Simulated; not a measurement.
A constructed model of the (110) surface of bcc W, a cell of two sites (a+b, b-a) surface alloy, Pd on one W site of the top plane (bottom of the slab: a bare face, its two planes held)

Level of theory: PBE (plane waves to 420 eV, PAW).

Slab: 12 atoms, 11.2 Å thick at the start with caps and adatoms (thin: gaps and levels are the slab's own); k 12x8x1, smearing 0.1 eV, dipole-corrected; 4 atoms held, the rest relaxed; start symmetry kept, larger cells not searched; no spin, no spin-orbit, no U. It is one candidate, not shown to be the stable structure of the face.

| Property | Value |
|---|---|
| work function of the top face | 4.66 eV |
| energy released by relaxation | 0.21 eV |
| cost | about 7 core-minutes (a rough figure) |
